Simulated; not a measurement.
The reference is Ba2NaOsO6 (space group Fm-3m, No. 225; a cell from a computed database, its experimental status unchecked).

```
CELL_PARAMETERS angstrom
      0.00000     4.11059     4.11059
      4.11059     0.00000     4.11059
      4.11059     4.11059     0.00000
ATOMIC_POSITIONS crystal
  Na 0.50000 0.50000 0.50000
  Ba 0.25000 0.25000 0.25000
  Ba 0.75000 0.75000 0.75000
  Os 0.00000 0.00000 0.00000
  O  0.77158 0.22842 0.77158
  O  0.22842 0.77158 0.22842
  O  0.77158 0.22842 0.22842
  O  0.22842 0.77158 0.77158
  O  0.77158 0.77158 0.22842
  O  0.22842 0.22842 0.77158
```

Cartesian axes are those of the cell as printed.

Computed with an electronic-structure code, PBEsol, PAW, cutoff 420 eV, without spin-orbit coupling.

Strains are applied to the cell and any free atomic positions relax; under biaxial strain the out-of-plane vector relaxes too.

One change was made to it. Results:

The energy stays essentially unchanged; the pressure (mean of the normal stresses, compression positive) is nearly the same (0.0 GPa in the base, -0.1 GPa after the change).

**Question.** What was done to the base?
(A) tensor shear ε_xz = +2.04 %
(B) biaxial strain +3.69 %, plane normal [001], relaxed out of plane
(C) biaxial strain −4.70 %, plane normal [110], relaxed out of plane
(D) uniaxial strain ε_yy = +0.15 %

**Answer.** D, uniaxial strain ε_yy = +0.15 %. For comparison, the energy relative to the base in the other runs: biaxial strain −4.70 %, plane normal [110], relaxed out of plane gives +39 meV/atom; biaxial strain +3.69 %, plane normal [001], relaxed out of plane gives +20 meV/atom; tensor shear ε_xz = +2.04 % gives +3.2 meV/atom.

Without a gap, meshes like the base's 10×10×10 leave anisotropic stresses uncertain by several tenths of a GPa, and small strain energies with them. Stability against distortions was not tested. No Hubbard U is applied, and correlation can decide whether such a compound is a metal. All final runs are without spin polarisation. An odd electron count without spin: Ba2NaOsO6.
